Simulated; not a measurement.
The reference is TlBiS$_{2}$ (space group R-3m, No. 166; a = 4.0853 Å, c = 21.6959 Å (hexagonal axes)). Axes: x lies along a and z along c of the hexagonal cell.

The values are results of PBEsol, PAW, 420 eV (without spin-orbit coupling), not measurements.

One thing is altered: the cell is scaled by 1.0060 in all directions; the atoms relax in the strained cell.

Q: Predict the stress tensor and what it implies for the stiffness.

A: Stress of the strained cell less that of the base (GPa, compression positive):
```
  -0.85    0.00    0.00
   0.00   -0.85    0.00
   0.00    0.00   -0.75
```

Then B = −ΔP/(ΔV/V₀) with ΔV/V₀ = 0.0181 gives secant stiffness values (nonlinear terms included at this strain): B (at held cell shape, above the free-shape value) ≈ 45 GPa.

Whether these cells are dynamically stable was not tested.
